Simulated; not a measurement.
A computed series for BaTiO3: response to strain

Take BaTiO$_{3}$ in the cubic perovskite structure (space group Pm-3m, No. 221) as the base.

```
CELL_PARAMETERS angstrom
      3.93456     0.00000     0.00000
      0.00000     3.93456     0.00000
      0.00000     0.00000     3.93456
ATOMIC_POSITIONS crystal
  Ba 0.00000 0.00000 0.00000
  Ti 0.50000 0.50000 0.50000
  O  0.50000 0.00000 0.50000
  O  0.00000 0.50000 0.50000
  O  0.50000 0.50000 0.00000
```

Cartesian axes are those of the cell as printed.

Strains are applied to the cell and any free atomic positions relax; under biaxial strain the out-of-plane vector relaxes too.

The values are results of plane-wave PAW DFT at the LDA level (unnamed code 420 eV), no spin-orbit coupling, not measurements.

Notes on the quantities. pressure: mean of the normal stresses, compression positive.

```json
[
 {"change": "base", "shortest interatomic distance": "1.967 Å", "gap character": "indirect, R → Γ", "hole mass": "–", "electron mass": "–", "pressure": "-0.01 GPa"},
 {"change": "biaxial strain +0.50 %, plane normal [111], relaxed out of plane", "shortest interatomic distance": "1.972 Å", "gap character": "indirect, T → Γ", "hole mass": "2.1 mₑ out of plane, 0.92 mₑ in plane (at R)", "electron mass": "0.64 mₑ out of plane, 0.51 mₑ in plane (at Γ)", "pressure": "-1.37 GPa"},
 {"change": "biaxial strain +1.00 %, plane normal [111], relaxed out of plane", "shortest interatomic distance": "1.977 Å", "gap character": "indirect, T → Γ", "hole mass": "2.1 mₑ out of plane, 0.93 mₑ in plane (at R)", "electron mass": "0.65 mₑ out of plane, 0.51 mₑ in plane (at Γ)", "pressure": "-2.69 GPa"},
 {"change": "biaxial strain +1.50 %, plane normal [111], relaxed out of plane", "shortest interatomic distance": "1.982 Å", "gap character": "indirect, T → Γ", "hole mass": "2.1 mₑ out of plane, 0.94 mₑ in plane (at R)", "electron mass": "0.65 mₑ out of plane, 0.51 mₑ in plane (at Γ)", "pressure": "-3.96 GPa"},
 {"change": "biaxial strain +2.00 %, plane normal [111], relaxed out of plane", "shortest interatomic distance": "1.987 Å", "gap character": "indirect, T → Γ (valence band at Γ lower by only about 1 meV)", "hole mass": "2.1 mₑ out of plane (at R)", "electron mass": "0.65 mₑ out of plane, 0.51 mₑ in plane (at Γ)", "pressure": "-5.18 GPa"},
 {"change": "biaxial strain +2.50 %, plane normal [111], relaxed out of plane", "shortest interatomic distance": "1.991 Å", "gap character": "direct at Γ", "hole mass": "0.35 mₑ out of plane, 0.81 mₑ in plane (at Γ)", "electron mass": "0.65 mₑ out of plane, 0.51 mₑ in plane (at Γ)", "pressure": "-6.36 GPa"}
]
```

Masses are band curvatures over ±0.01 Å⁻¹ around the edge. Stability against distortions was not tested. All final runs are without spin polarisation. Many cubic perovskites are stable only at high temperature; tilts and polar distortions were not tested. This is not the structure that BaTiO3 has at room temperature and ambient pressure. k-point labels of the gap follow each cell's own Brillouin zone; the hole masses' R is the cubic label of the strained cells' T.
